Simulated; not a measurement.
Amorphous Si24O56B2P2, 84 atoms at 2.20 g/cm³, one PBE-relaxed geometry, zone centre. Methods: PBE, scalar-relativistic without spin-orbit coupling; r2SCAN, scalar-relativistic without spin-orbit coupling; HSE06, scalar-relativistic without spin-orbit coupling. Plane waves to 420 eV (r2SCAN 500 eV); exact exchange is cut at the cell's faces. At PBE the levels at the filled edge of the gap are localised (band-tail or defect states), and the nearest spread-out levels lie 5.5 eV apart at the zone centre. The higher rungs were started with moments on some atoms, which died out.

The cell was made by melting and quenching with the CHGNet potential and then relaxed with DFT. O atoms were pushed apart under 1.9 Å during the dynamics, to hinder bonds among them. The hot cell started wider than the set density and was brought back towards it in steps. It is the lowest in DFT energy of 2 quenches. It is a model cell: composition and starting density were chosen by hand, and all elements were melted together. No dispersion term was used. Its density started from a set value of 2.20 and ended at 2.20 g/cm³. The quench (nominally 400 K/ps over its main leg) was far faster than any real one, so the model tends to hold more defects than a real film. Values belong to this one cell and scatter from quench to quench. The volume was held where the preparation left it, at a PBE pressure of 0.7 GPa. Stress components on the final sampling reach 1.9 GPa.

The relaxation ran on the zone centre alone. At PBE the level gap is 2.90 eV on a 2×2×2 Γ-centred mesh, and the spacing at the zone centre alone 2.90 eV.

Question: What zone-centre spacing does r2SCAN give, roughly?

Answer: 3.49 eV (+0.59 eV against PBE).

Question: What zone-centre spacing does HSE06 give, roughly?

Answer: 4.54 eV (+1.64 eV against PBE).

The highest filled and the lowest empty state spread over these numbers of atoms (participation numbers): PBE: 1.4 and 73.6; r2SCAN: 1.4 and 73.2; HSE06: 1.4 and 72.7.
